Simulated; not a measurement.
# What Li interstitial (started 2.28 Å from the nearest host atom), symmetric start does to PbTe

Take a 24-atom supercell of PbTe in the rock salt structure (space group Fm-3m, No. 225; a = 6.4424 Å) at its relaxed geometry as the base.

Now apply this change: a neutral Li interstitial (started 2.28 Å from the nearest host atom), symmetric start, atoms relaxed at fixed cell.

Computed with PBEsol, no spin-orbit coupling, earlier PAW set. Settings: 3×3×3 k-points, 0.01 eV Fermi–Dirac smearing.

The pressure goes from zero to 1.3 GPa and the gap of the supercell goes from 0.65 eV to zero. The total moment of the cell comes out as 0.0 μB and the final site of the added atom comes out as 2 Te at 2.51 Å and 2 Pb at 2.73 Å (square planar).

Cost of the whole job for the changed cell (relaxation, final SCF and bands): about 40 core-minutes (a rough figure).

The cell is small, so the values are those of an ordered compound at a high defect concentration; dilute-limit values will differ. The mesh was chosen for an insulator and is coarse for the gapless case. The defect started on the symmetric site and kept its symmetry, so it may sit on a saddle. With Pb and Te present, leaving out spin-orbit coupling can change the band edges. The small starting moments set in the defect cell died away completely. The defect cell is spin-polarised and ends with 0.0 μB.
